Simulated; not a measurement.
Consider a periodic stack without vacuum, rock-salt TiC (1 1 0) on alpha cristobalite (1 0 0), 1 N on C sites at each interface (film strained to the substrate, faces as cut): substrate slab Si12O24, film N2C16Ti18, surface cells [[0, 1], [-1, 0]] and [[-1, 2], [-1, -1]], film strained by -5.4 and -4.2 %, faces O/O and CTi/CTi as cut (like faces can put a slab off its formula). Its start:

```yaml
crystal:
  lattice:
    - [7.09803, 0.00135, -0.10492]
    - [0.00067, 5.08189, 0.11086]
    - [-2.74965, -0.70335, 25.75013]
  atoms:
    - { symbol: Si, position: [0.80249, 0.84129, 0.17400] }
    - { symbol: Si, position: [0.25707, 0.32531, 0.05641] }
    - { symbol: Si, position: [0.54381, 0.34673, 0.16066] }
    - { symbol: Si, position: [0.99953, 0.84316, 0.07274] }
    - { symbol: O, position: [0.91815, 0.75411, 0.12566] }
    - { symbol: O, position: [0.63240, 0.63282, 0.17843] }
    - { symbol: O, position: [0.43729, 0.36800, 0.10188] }
    - { symbol: O, position: [0.71513, 0.13288, 0.16239] }
    - { symbol: O, position: [0.10970, 0.12045, 0.08218] }
    - { symbol: O, position: [0.83698, 0.83608, 0.02161] }
    - { symbol: O, position: [0.13628, 0.61407, 0.05123] }
    - { symbol: O, position: [0.39055, 0.26453, 0.19940] }
    - { symbol: Si, position: [0.88795, 0.86204, 0.37378] }
    - { symbol: Si, position: [0.34772, 0.26343, 0.25960] }
    - { symbol: Si, position: [0.63772, 0.36421, 0.35644] }
    - { symbol: Si, position: [0.10656, 0.76904, 0.27477] }
    - { symbol: O, position: [0.02948, 0.79050, 0.33100] }
    - { symbol: O, position: [0.70485, 0.66789, 0.36575] }
    - { symbol: O, position: [0.54245, 0.33701, 0.29635] }
    - { symbol: O, position: [0.81867, 0.16656, 0.36667] }
    - { symbol: O, position: [0.28480, 0.96803, 0.27377] }
    - { symbol: O, position: [0.94224, 0.84667, 0.22817] }
    - { symbol: O, position: [0.17687, 0.46864, 0.26692] }
    - { symbol: O, position: [0.47892, 0.29823, 0.39443] }
    - { symbol: Si, position: [0.98608, 0.88163, 0.56455] }
    - { symbol: Si, position: [0.41684, 0.25428, 0.45195] }
    - { symbol: Si, position: [0.74596, 0.37771, 0.54542] }
    - { symbol: Si, position: [0.18742, 0.75457, 0.46972] }
    - { symbol: O, position: [0.16140, 0.79177, 0.53122] }
    - { symbol: O, position: [0.80619, 0.68441, 0.54323] }
    - { symbol: O, position: [0.58998, 0.31899, 0.49647] }
    - { symbol: O, position: [0.92632, 0.18186, 0.54328] }
    - { symbol: O, position: [0.35677, 0.94764, 0.45582] }
    - { symbol: O, position: [0.99269, 0.82548, 0.43257] }
    - { symbol: O, position: [0.24060, 0.44906, 0.45942] }
    - { symbol: O, position: [0.66240, 0.30627, 0.60078] }
    - { symbol: N, position: [0.02562, 0.45704, 0.66285] }
    - { symbol: C, position: [0.35046, 0.11649, 0.65889] }
    - { symbol: C, position: [0.68919, 0.79185, 0.66060] }
    - { symbol: C, position: [0.71416, 0.28782, 0.71636] }
    - { symbol: C, position: [0.04682, 0.95456, 0.71755] }
    - { symbol: C, position: [0.38044, 0.62110, 0.71735] }
    - { symbol: C, position: [0.74115, 0.79080, 0.78026] }
    - { symbol: C, position: [0.07404, 0.45585, 0.78026] }
    - { symbol: C, position: [0.40919, 0.12257, 0.78065] }
    - { symbol: C, position: [0.43551, 0.62396, 0.84026] }
    - { symbol: C, position: [0.76750, 0.29316, 0.84075] }
    - { symbol: C, position: [0.10055, 0.95735, 0.84061] }
    - { symbol: C, position: [0.46301, 0.12445, 0.90293] }
    - { symbol: C, position: [0.79738, 0.79323, 0.90519] }
    - { symbol: C, position: [0.12798, 0.45957, 0.90380] }
    - { symbol: N, position: [0.15400, 0.96348, 0.95729] }
    - { symbol: C, position: [0.48271, 0.62347, 0.96202] }
    - { symbol: C, position: [0.82298, 0.30374, 0.96091] }
    - { symbol: Ti, position: [0.88081, 0.62250, 0.71843] }
    - { symbol: Ti, position: [0.21408, 0.29008, 0.71724] }
    - { symbol: Ti, position: [0.54585, 0.95191, 0.71776] }
    - { symbol: Ti, position: [0.85327, 0.12974, 0.65672] }
    - { symbol: Ti, position: [0.17853, 0.78246, 0.66149] }
    - { symbol: Ti, position: [0.53077, 0.44551, 0.65804] }
    - { symbol: Ti, position: [0.60200, 0.95614, 0.84088] }
    - { symbol: Ti, position: [0.93429, 0.62483, 0.84082] }
    - { symbol: Ti, position: [0.26830, 0.29170, 0.84010] }
    - { symbol: Ti, position: [0.57461, 0.45508, 0.78005] }
    - { symbol: Ti, position: [0.90733, 0.12320, 0.77998] }
    - { symbol: Ti, position: [0.24208, 0.79034, 0.78034] }
    - { symbol: Ti, position: [0.31445, 0.28102, 0.95804] }
    - { symbol: Ti, position: [0.66493, 0.95570, 0.96300] }
    - { symbol: Ti, position: [0.98997, 0.63924, 0.96561] }
    - { symbol: Ti, position: [0.29568, 0.79131, 0.90322] }
    - { symbol: Ti, position: [0.62911, 0.45704, 0.90302] }
    - { symbol: Ti, position: [0.96252, 0.12755, 0.90270] }
```

The start comes from a machine-learned potential followed by 13 earlier steps of this PBE relaxation, so it is already close to the relaxed geometry. The result is one local minimum, with the in-plane cell held and forces under 0.04 eV/Å; the film can end far from its bulk form.

Calculation: PBE (plane waves to 420 eV, PAW). No spin–orbit coupling; the runs are not spin-polarised; PBE gaps are too small against experiment. Its k-point mesh 4×5×1, Fermi–Dirac width 0.05 eV.

Question: Read the geometry of the relaxed interface off this nearly relaxed start: its area, period, gaps and contacts.

Answer: 
```
Property                                                                                    Value
--------------------------------------------------------------------------------  ---------------
interface area                                                                            36.1 Å²
period                                                                                    25.72 Å
gaps between the outermost planes at the two interfaces                           1.44 and 1.44 Å
Si–Ti contacts across the interfaces within 1.22 times the sum of covalent radii   6, mean 2.96 Å
O–Ti contacts across the interfaces within 1.22 times the sum of covalent radii    5, mean 2.09 Å
```
